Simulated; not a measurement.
## How the band gap of cubic Pa-3 C2H2 (model structure) moves with the method

No measured value is used here.

```csv
level (code),value (eV),cell (Å³/atom)
LDA,4.58,11.08
PBE,___,16.09
PBEsol,5.20,13.59
r²SCAN,5.69,13.65
HSE06,6.62,13.65
```

Complete the blanks.


- PBE, value (eV): 5.56

Computed values are for a static lattice.  LDA, PBE, PBEsol, r²SCAN, HSE06: the gap is read on the k mesh or supercell of the run alone and can be too large. Values are at the level's own equilibrium cell; HSE06 at the r²SCAN cell. K meshes differ between the levels. The program's density-functional and Hartree–Fock values are scalar-relativistic unless marked +SOC, with PAW data made under PBE.

A model structure was made by putting elements into a prototype or built by hand; it is no filed structure, need not be a known phase, and can be a saddle point held by its symmetry.
